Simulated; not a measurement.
Take WSi$_{2}$ (space group I4/mmm, No. 139; a = 3.229 Å, c = 7.870 Å; relaxed with 0.1 eV smearing) as the base. Axes: x, y, z lie along a, b, c of the conventional cell.

Calculations: PBE, PAW, 420 eV (scalar-relativistic without spin-orbit coupling).

Strains are applied to the cell and any free atomic positions relax.

One change was made to it. Results:

```tsv
quantity	base	after
energy relative to the base (free energy F)	0 meV/atom	+4.4 meV/atom
band gap	zero	zero
```

Task: Name the change that was made.
A) tensor shear ε_xz = +1.14 %
B) tensor shear ε_xz = +0.57 %
C) tensor shear ε_xz = +1.43 %
D) tensor shear ε_xz = +0.29 %

Result: A, tensor shear ε_xz = +1.14 %. For comparison, the energy relative to the base in the other runs: tensor shear ε_xz = +1.43 % gives +6.9 meV/atom; tensor shear ε_xz = +0.57 % gives +1.1 meV/atom; tensor shear ε_xz = +0.29 % gives +0.3 meV/atom.

No phonon test of stability was made. All final runs are without spin polarisation.
